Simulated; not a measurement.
## Pressure series in LiBr

Start from LiBr in the rock salt structure (space group Fm-3m, No. 225).

```yaml
crystal:
  lattice:
    - [0.00000, 2.75554, 2.75554]
    - [2.75554, 0.00000, 2.75554]
    - [2.75554, 2.75554, 0.00000]
  atoms:
    - { symbol: Br, position: [0.00000, 0.00000, 0.00000] }
    - { symbol: Li, position: [0.50000, 0.50000, 0.50000] }
```

Cell and atoms are relaxed at each pressure.

Computed with PBE (plane waves to 420 eV, PAW, spin-orbit coupling left out).

Computed cases, in order: pressure −2 GPa; pressure −1 GPa; 0 GPa (base); pressure 1.8 GPa; pressure 4.2 GPa; pressure 9 GPa; pressure 18 GPa; pressure 30 GPa; pressure 45 GPa; pressure 60 GPa.

Between which two neighbouring cases does the gap turn between direct and indirect?

Between pressure −1 GPa (4.73 eV, direct at Γ) and 0 GPa (base) (4.91 eV, indirect, K–Γ (81 % along) → Γ). The whole series: pressure −2 GPa: 4.54 eV, direct at Γ; pressure −1 GPa: 4.73 eV, direct at Γ; 0 GPa (base): 4.91 eV, indirect, K–Γ (81 % along) → Γ; pressure 1.8 GPa: 5.19 eV, indirect, K–Γ (81 % along) → Γ; pressure 4.2 GPa: 5.50 eV, indirect, K–Γ (76 % along) → Γ; pressure 9 GPa: 5.70 eV, indirect, K–Γ (76 % along) → L; pressure 18 GPa: 5.72 eV, indirect, K–Γ (78 % along) → L; pressure 30 GPa: 5.73 eV, indirect, K–Γ (74 % along) → L; pressure 45 GPa: 5.42 eV, indirect, K–Γ (74 % along) → X; pressure 60 GPa: 5.02 eV, indirect, a point along ⟨110⟩, about 0.4 Å⁻¹ from Γ → X.

At 0 GPa the margin is tiny: the direct gap at Γ is 4.915 eV against 4.910 eV for the indirect one. Spin-orbit coupling, left out here, splits the bromine p states at Γ and raises the valence top there, so it can keep the gap direct to higher pressure. The turn found here holds for PBE without that coupling.

Load acts through the strain it causes; cell and atoms are relaxed under it. Whether these cells are dynamically stable was not tested. Competing high-pressure phases were not computed.

The program is a first-principles code.
